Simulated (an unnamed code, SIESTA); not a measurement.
## One structure in several programs: a (001) slab of ZrB2 (cut from a parent of space group no. 191; 6 atoms in the cell)

Self-consistent single point.

```
ZrB2
1.0
    3.17000     0.00000     0.00000
   -1.58500     2.74530     0.00000
    0.00000     0.00000    17.29500
Zr B
2 4
Direct
  0.00000   0.00000   0.44897
  0.00000   0.00000   0.65308
  0.66667   0.33333   0.34692
  0.33333   0.66667   0.34692
  0.66667   0.33333   0.55103
  0.33333   0.66667   0.55103
```

Shared settings, as the unnamed code writes them: kpoints.mp_grid.grid = 10 10 1; magnetization.spin_orbit = true; scf.occupations.method = fermi_dirac; scf.occupations.width = 0.0073 Ry. Potentials and cutoffs stand in the table.

```csv
code,model,largest force (eV/Å),cutoff
unnamed code,"PBE with spin-orbit coupling, default PAW files",0.975,30.9 Ry
SIESTA,"GGA PBE with spin-orbit coupling, numerical atomic orbitals DZP, PseudoDojo PBE fully relativistic norm-conserving potentials (rewritten from UPF to PSML)",0.949,grid 400 Ry
```

Size of the force on each atom (eV/Å): Sizes of forces hide their directions.

```csv
code,Zr1,Zr2,B3,B4,B5,B6
unnamed code,0.975,0.615,0.447,0.447,0.348,0.348
SIESTA,0.949,0.636,0.466,0.466,0.325,0.325
```

On the unnamed code's run: the two faces of this cut differ, and no dipole correction was used.

The spread over the programs that give each value: largest force within 0.026 eV/Å.

SIESTA uses small atom-centred bases, whose incompleteness enters pressures, forces and empty levels differently from a plane-wave cutoff.

The starting cell has typed, rounded lattice constants, without a prior relaxation at this level. The slab is cut from that crystal, and its faces are unrelaxed.

Keys are those of the unnamed code.
